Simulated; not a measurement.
Consider AlAs in the zinc blende structure (space group F-43m, No. 216; a = 5.728 Å). Axes: x, y, z lie along the cube axes.

Level of theory: PBE, no SOC, earlier PAW set.

Free-standing slabs (2 atom(s) a layer) normal to [110] with 15 Å of vacuum; in-plane cell held at bulk.

One change was made to it. Results:

The band gap grows by 0.434 eV (1.50 eV → 1.94 eV); the gap character comes out as indirect, Γ → Γ–X (90 % along).

Which of these changes matches the shifts?
A) 2 layers
B) 7 layers
C) 6 layers
D) 4 layers
E) 1 layer

A, 2 layers. For comparison, the band gap in the other runs: 1 layer gives 0.11 eV; 7 layers gives 0.88 eV; 6 layers gives 1.07 eV; 4 layers gives 1.21 eV.

Stability against distortions was not tested. A zero or small gap of AlAs can be the functional's error rather than a property of the material. Labels are those of the standard path for the cell's own space group.
